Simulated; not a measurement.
## What pressure 18 GPa does to VBiO4

Base system: VBiO4 (bismuth vanadate) in the tetragonal scheelite structure, not the monoclinic form stable at room temperature (space group I4_1/a, No. 88; a = 5.121 Å, c = 11.621 Å).

Perturbation: cell and atoms relaxed at a pressure of 18 GPa.

Computed with r2SCAN (plane waves to 500 eV, PAW, no spin-orbit coupling). k-mesh 7×7×7 (Γ-centred); smearing 0.05 eV (Fermi–Dirac).

```json
[
 {"quantity": "volume per atom", "base": "12.70 Å³", "changed": "11.46 Å³", "shift": "-1.24 Å³"},
 {"quantity": "lattice parameter a", "base": "9.678 bohr", "changed": "9.403 bohr", "shift": "-0.275 bohr"},
 {"quantity": "c/a ratio", "base": "2.269", "changed": "2.232", "shift": "-0.037"},
 {"quantity": "enthalpy H = E + PV relative to the base's energy", "base": "–", "changed": "+1.35 eV/atom", "shift": "–"},
 {"quantity": "band gap (an upper bound: an edge found on the path is not a true extremum; the changed cell)", "base": "2.46 eV", "changed": "1.98 eV", "shift": "-0.48 eV"}
]
```

With Bi present, leaving out spin-orbit coupling can change the band edges. Load acts through the strain it causes; cell and atoms are relaxed under it. No phonon test of stability was made. No other phases were tried under pressure. All final runs are without spin polarisation, as fits V⁵⁺ with its empty d shell.

The program is a code for electronic structure.
